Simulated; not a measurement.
Consider Nb4AlC3 (space group P6_3/mmc, No. 194; a = 3.1211 Å, c = 24.1370 Å; a cell from a computed database, its experimental status unchecked).

The values are results of PBEsol, PAW, 420 eV (spin-orbit coupling left out), not measurements.

One change was made to it. Results:

| quantity | base | after |
|---|---|---|
| c/a ratio | 7.733 | 7.733 |
| band gap | zero | zero |
| shortest interatomic distance | 214.9 pm | 214.9 pm |

### Question
Which change produced these results?
(A) pressure 7.5 GPa
(B) pressure 3 GPa
(C) pressure 0.3 GPa
(D) pressure 10 GPa
(E) pressure 5 GPa

### Answer
C, pressure 0.3 GPa. For comparison, the c/a ratio in the other runs: pressure 5 GPa gives 7.718; pressure 10 GPa gives 7.704; pressure 3 GPa gives 7.724; pressure 7.5 GPa gives 7.711.

Load acts through the strain it causes; cell and atoms are relaxed under it. Stability against distortions was not tested. No other phases were tried under pressure. The final runs are not spin-polarised.
